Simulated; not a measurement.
ZnSe in the zinc blende type, held in plane at the (001) lattices named and relaxed along the normal at PBE; compressive side. Left out are strains over 5 %, unequal in-plane strains and gaps under 0.1 eV.

Level of theory: PBE (plane waves to 420 eV, PAW). Spin–orbit coupling is left out; PBE gaps are too small against experiment.

```json
[
 {"in-plane lattice of": "BeTe -3 %", "in-plane strain (%)": "-4.160", "PBE gap (eV)": "1.15"},
 {"in-plane lattice of": "GaP", "in-plane strain (%)": "-3.940", "PBE gap (eV)": "1.15"},
 {"in-plane lattice of": "ZnS +2 %", "in-plane strain (%)": "-3.140", "PBE gap (eV)": "1.16"},
 {"in-plane lattice of": "ZnSe -3 %", "in-plane strain (%)": "-2.990", "PBE gap (eV)": "1.16"},
 {"in-plane lattice of": "Ge -3 %", "in-plane strain (%)": "-2.430", "PBE gap (eV)": "1.16"},
 {"in-plane lattice of": "BeTe -1 %", "in-plane strain (%)": "-2.190", "PBE gap (eV)": "1.16"},
 {"in-plane lattice of": "ZnSe -2 %", "in-plane strain (%)": "-1.990", "PBE gap (eV)": "1.16"},
 {"in-plane lattice of": "Ge -2 %", "in-plane strain (%)": "-1.420", "PBE gap (eV)": "1.16"},
 {"in-plane lattice of": "BeTe", "in-plane strain (%)": "-1.200", "PBE gap (eV)": "1.16"},
 {"in-plane lattice of": "MgS", "in-plane strain (%)": "-0.6000", "PBE gap (eV)": "1.16"},
 {"in-plane lattice of": "Ge -1 %", "in-plane strain (%)": "-0.4200", "PBE gap (eV)": "1.16"},
 {"in-plane lattice of": "BeTe +1 %", "in-plane strain (%)": "-0.2100", "PBE gap (eV)": "1.15"}
]
```

Task: Does y = a + b x describe these rows, with x the second column and y the third?

Result: The values span 0.01 only, too little against their rounding to fit.
